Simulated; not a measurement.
## Mg2Sn: isotropic strain +5.99 %

The parent structure is Mg₂Sn in the cubic Laves (MgCu2 type) structure (space group Fd-3m, No. 227; a = 8.238 Å). This is a hypothetical form: real Mg₂Sn has the antifluorite structure (Fm-3m) and is a narrow-gap semiconductor.

One thing is altered: every lattice vector is stretched by 5.99 %, atoms relaxed at fixed cell.

All numbers come from PBEsol (PAW; 420 eV plane waves; spin-orbit coupling left out). k-mesh 10×10×10 (Γ-centred); smearing 0.05 eV (Fermi–Dirac).

```json
[
 {"quantity": "volume per atom", "base": "23.30 Å³", "changed": "27.74 Å³", "shift": "+4.44 Å³"},
 {"quantity": "space group", "base": "Fd-3m (No. 227)", "changed": "Fd-3m (No. 227)", "shift": "–"},
 {"quantity": "shortest interatomic distance", "base": "2.913 Å", "changed": "3.087 Å", "shift": "+0.174 Å"},
 {"quantity": "energy relative to the base (free energy F)", "base": "0 meV/atom", "changed": "+81 meV/atom", "shift": "+81 meV/atom"},
 {"quantity": "pressure", "base": "0.0 GPa", "changed": "-5.0 GPa", "shift": "-5.0 GPa"},
 {"quantity": "band gap", "base": "zero", "changed": "zero", "shift": "–"}
]
```

Final structure:

```
CELL_PARAMETERS angstrom
      0.00000     4.36583     4.36583
      4.36583     0.00000     4.36583
      4.36583     4.36583     0.00000
ATOMIC_POSITIONS crystal
  Sn 0.00000 0.00000 0.00000
  Sn 0.25000 0.25000 0.25000
  Mg 0.62500 0.62500 0.62500
  Mg 0.12500 0.62500 0.62500
  Mg 0.62500 0.62500 0.12500
  Mg 0.62500 0.12500 0.62500
```

Cost of the whole job for the changed cell (relaxation, final SCF and bands): roughly 50 core-seconds.

No phonon test of stability was made.
